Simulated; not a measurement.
Band offsets of KNbO3 less KTaO3 at a (001) junction, both in the cubic perovskite type (KNbO3 held in this type, which need not be the stable form; untilted and non-polar, as the cell's symmetry holds it, where a distortion can lie lower) on the lattice of KTaO3, plain interfaces, from a 4/4 superlattice relaxed at PBE. Every level ran on that geometry; hybrids on coarser meshes.

Levels used, each named beside its values: PBE (plane waves to 420 eV, PAW); HSE06 (plane waves to 420 eV, PAW). Geometries and values that name no level are of the first. No spin–orbit coupling; the runs are not spin-polarised; PBE gaps are too small against experiment. Its k-point mesh 6×6×1, Fermi–Dirac width 0.01 eV. HSE06 ran on meshes of its own (5×5×5, 4×4×1); its edges and gaps are taken over the mesh and over extra points off it, mostly where PBE has its edges.

| level | valence offset (eV) | conduction offset (eV) | alignment |
|---|---|---|---|
| PBE | +0.04 | -0.59 | – |
| HSE06 edges, PBE line-up | ___ | ___ | ___ |
| HSE06 | ___ | ___ | – |

Question: Some entries are withheld; supply them.

Answer: 
- HSE06 edges, PBE line-up, valence offset (eV): +0.08
- HSE06 edges, PBE line-up, conduction offset (eV): -0.62
- HSE06 edges, PBE line-up, alignment: type I
- HSE06, valence offset (eV): +0.04
- HSE06, conduction offset (eV): -0.66

Against the last row, PBE's valence offset differs by 0.00 eV and its conduction offset by +0.07 eV (PBE less that row).
